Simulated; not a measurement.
Base system: BeSe in the zinc blende structure (space group F-43m, No. 216; a = 5.1777 Å). Axes: x, y, z lie along the cube axes.

Method: PBE/PAW, without spin-orbit coupling.

Before the change:

```
Property                                    Result
-----------------------------  -------------------
Valence-band top at Γ          0.00, 0.00, 0.00 eV
Shortest interatomic distance              2.242 Å
Band gap                                   2.67 eV
```

Perturbation: a free-standing slab of 4 layers (8 atoms, 2 a layer) is cut normal to [110], with 15 Å of vacuum and the in-plane cell held at bulk.

Q: What happens to the valence-band top at Γ?

A: The valence-band top at Γ (three highest levels, from the VBM) goes from 0.00, 0.00, 0.00 eV to 0.00, -0.33, -0.54 eV.

Q: Predict the new shortest interatomic distance.

A: The shortest interatomic distance drops by 0.076 Å, from 2.242 Å to 2.166 Å.

Q: How does this affect the band gap?

A: The band gap drops by 0.07 eV to 2.60 eV.

Q: What does the calculation give for the gap character after the change?

A: The gap character comes out as indirect, Γ → k = (0.444, 0, 0) in the run's primitive reciprocal basis.

Stability against distortions was not tested. k-point labels follow each cell's own Brillouin zone.
